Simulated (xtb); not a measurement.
xtb 6.7.1, GFN2-xTB: Co(OMe)(hfac)(tmeda), charge 0, multiplicity 4, 44 atoms. The geometry is a generated start, not checked to be a minimum at this level.

```
Quantity                  Result
-----------------  -------------
run flags                 --grad
method                  GFN2-xTB
--acc                1 (default)
--etemp (K)        300 (default)
basis functions              122
valence electrons            147
```

Charge 0 and multiplicity 4 are set for this test and not shown to be the ground state. GFN-xTB has no spin term: --uhf 3 sets the occupations alone.

One run each on 1 thread. Values of broydamp tried: 0.02, 0.05, 0.1, 0.2, 0.4 (default), 0.6, 0.8, 1.

Predict the course of the SCC iterations along this series.

Fewest SCC iterations, within one of each other: 0.2 with 14, 0.4 (default) with 14, 0.6 with 15. The count rises to 24 at 0.02. All converge to one solution.

```json
[
 {"broydamp": "0.02", "SCC iterations": "24", "end": "same solution"},
 {"broydamp": "0.05", "SCC iterations": "21", "end": "same solution"},
 {"broydamp": "0.1", "SCC iterations": "17", "end": "same solution"},
 {"broydamp": "0.2", "SCC iterations": "14", "end": "same solution"},
 {"broydamp": "0.4 (default)", "SCC iterations": "14", "end": "same solution"},
 {"broydamp": "0.6", "SCC iterations": "15", "end": "same solution"},
 {"broydamp": "0.8", "SCC iterations": "18", "end": "same solution"},
 {"broydamp": "1", "SCC iterations": "18", "end": "same solution"}
]
```
